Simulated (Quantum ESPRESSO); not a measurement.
Worked example: self-consistent single point of InPt (R-3m, 2 atoms in the cell) in Quantum ESPRESSO

Computed with LDA (PZ), GBRV 1.5 ultrasoft (LDA) pseudopotentials (plane waves; Quantum ESPRESSO).

Input:

```fortran
&control
    calculation = 'scf'
    prefix = 'InPt'
    outdir = './out'
    pseudo_dir = './'
    tprnfor = .true.
    tstress = .true.
/
&system
    ibrav = 0
    nat = 2
    ntyp = 2
    ecutwfc = 40
    ecutrho = 320
    occupations = 'smearing'
    smearing = 'gauss'
    degauss = 0.0073499
/
&electrons
    conv_thr = 1.0d-10
    mixing_beta = 0.5
/
ATOMIC_SPECIES
In   114.8180  in_lda_v1.4.uspp.F.UPF
Pt   195.0840  pt_lda_v1.4.uspp.F.UPF
ATOMIC_POSITIONS crystal
In    0.50000000    0.50000000    0.50000000
Pt    0.00000000    0.00000000    0.00000000
K_POINTS automatic
10 10 10  0 0 0
CELL_PARAMETERS angstrom
   1.58086270     0.91271151     4.32430400
  -1.58086270     0.91271151     4.32430400
   0.00000000    -1.82542301     4.32430400
```

The program printed (abridged):

```
     Message from routine setup:
     using ibrav=0 with symmetry is DISCOURAGED, use correct ibrav instead
     G-vector sticks info
     --------------------
     sticks:   dense  smooth     PW     G-vecs:    dense   smooth      PW
     Sum        1263     633    221                24371     8619    1753

     bravais-lattice index     =            0
     lattice parameter (alat)  =       8.8700  a.u.
     unit-cell volume          =     252.6340 (a.u.)^3
     number of atoms/cell      =            2
     number of atomic types    =            2
     number of electrons       =        29.00
     number of Kohn-Sham states=           19
     kinetic-energy cutoff     =      40.0000  Ry
     charge density cutoff     =     320.0000  Ry
     scf convergence threshold =      1.0E-10
     mixing beta               =       0.5000
     number of iterations used =            8  plain     mixing
     Exchange-correlation=  SLA  PZ   NOGX NOGC
                           (   1   1   0   0   0   0   0)

     crystal axes: (cart. coord. in units of alat)
               a(1) = (   0.336798   0.194450   0.921280 )
               a(2) = (  -0.336798   0.194450   0.921280 )
               a(3) = (   0.000000  -0.388901   0.921280 )

     reciprocal axes: (cart. coord. in units 2 pi/alat)
               b(1) = (  1.484570  0.857117  0.361816 )
               b(2) = ( -1.484570  0.857117  0.361816 )
               b(3) = (  0.000000 -1.714233  0.361816 )

     ./in_lda_v1.4.uspp.F.UPF
     Pseudo is Ultrasoft + core correction, Zval = 13.0
     Using radial grid of  889 points,  6 beta functions with:
     Q(r) pseudized with  6 coefficients,  rinner =    1.400   1.400   1.400
                                                       1.400   1.400

     ./pt_lda_v1.4.uspp.F.UPF
     Pseudo is Ultrasoft + core correction, Zval = 16.0
     Using radial grid of  985 points,  6 beta functions with:
     Q(r) pseudized with  8 coefficients,  rinner =    1.300   1.300   1.300
                                                       1.300   1.300

     atomic species   valence    mass     pseudopotential
     In               13.00   114.81800     In( 1.00)
     Pt               16.00   195.08400     Pt( 1.00)

     12 Sym. Ops., with inversion, found

   Cartesian axes

     site n.     atom                  positions (alat units)
         1        In     tau(   1) = (   0.0000000   0.0000000   1.3819195  )
         2        Pt     tau(   2) = (   0.0000000   0.0000000   0.0000000  )

     number of k points=   116  Gaussian smearing, width (Ry)=  0.0073

     Number of k-points >= 100: set verbosity='high' to print them.

     Dense  grid:    24371 G-vectors     FFT dimensions: (  54,  54,  54)

     Smooth grid:     8619 G-vectors     FFT dimensions: (  36,  36,  36)

     Initial potential from superposition of free atoms

     starting charge      27.0000, renormalised to      29.0000

     negative rho (up, down):  1.949E-01 0.000E+00

     Self-consistent Calculation

     iteration #  1     ecut=    40.00 Ry     beta= 0.50
     Davidson diagonalization with overlap
     ethr =  1.00E-02,  avg # of iterations =  4.2

     negative rho (up, down):  1.685E-01 0.000E+00

     total energy              =    -341.09285409 Ry
     estimated scf accuracy    <       7.06827042 Ry

     iteration #  2     ecut=    40.00 Ry     beta= 0.50
     Davidson diagonalization with overlap
     ethr =  1.00E-02,  avg # of iterations =  2.3

     negative rho (up, down):  1.737E-01 0.000E+00

     total energy              =    -343.41216400 Ry
     estimated scf accuracy    <       4.12419097 Ry

     iteration #  3     ecut=    40.00 Ry     beta= 0.50
     Davidson diagonalization with overlap
     ethr =  1.00E-02,  avg # of iterations =  2.0

     negative rho (up, down):  1.737E-01 0.000E+00

     total energy              =    -343.93232061 Ry
     estimated scf accuracy    <       0.07853746 Ry

   [... 7 blocks of this kind left out ...]

     iteration # 11     ecut=    40.00 Ry     beta= 0.50
     Davidson diagonalization with overlap
     ethr =  4.93E-11,  avg # of iterations =  2.0

     negative rho (up, down):  1.731E-01 0.000E+00

     total energy              =    -343.95024467 Ry
     estimated scf accuracy    <          1.2E-10 Ry

     iteration # 12     ecut=    40.00 Ry     beta= 0.50
     Davidson diagonalization with overlap
     ethr =  4.13E-13,  avg # of iterations =  2.3

     negative rho (up, down):  1.731E-01 0.000E+00

     End of self-consistent calculation

     Number of k-points >= 100: set verbosity='high' to print the bands.

     the Fermi energy is    16.0055 ev

!    total energy              =    -343.95024467 Ry
     estimated scf accuracy    <          8.8E-13 Ry
     smearing contrib. (-TS)   =      -0.00035829 Ry
     internal energy E=F+TS    =    -343.94988637 Ry

     The total energy is F=E-TS. E is the sum of the following terms:
     one-electron contribution =     -64.16225011 Ry
     hartree contribution      =      56.76364619 Ry
     xc contribution           =     -94.03985562 Ry
     ewald contribution        =    -242.51142684 Ry

     convergence has been achieved in  12 iterations

     negative rho (up, down):  1.731E-01 0.000E+00

     Forces acting on atoms (cartesian axes, Ry/au):

     atom    1 type  1   force =     0.00000000    0.00000000    0.00000000
     atom    2 type  2   force =     0.00000000    0.00000000    0.00000000

     Total force =     0.000000     Total SCF correction =     0.000000

     negative rho (up, down):  1.731E-01 0.000E+00
          total   stress  (Ry/bohr**3)                   (kbar)     P=     -117.16
  -0.00075835   0.00000000   0.00000000         -111.56        0.00        0.00
   0.00000000  -0.00075835   0.00000000            0.00     -111.56        0.00
  -0.00000000   0.00000000  -0.00087253           -0.00        0.00     -128.35

   JOB DONE.
```

The run converged in 12 iterations.

The starting cell comes from a database of computed structures (which also holds hypothetical and non-ambient phases and stackings), without a prior relaxation at this level. Its lattice was rescaled by a random factor within 2.5 % of one. Spin polarisation is off. With a pressure of about -12 GPa the cell is away from its equilibrium volume at this level.

Cost on one core of a shared machine: roughly 100 s.
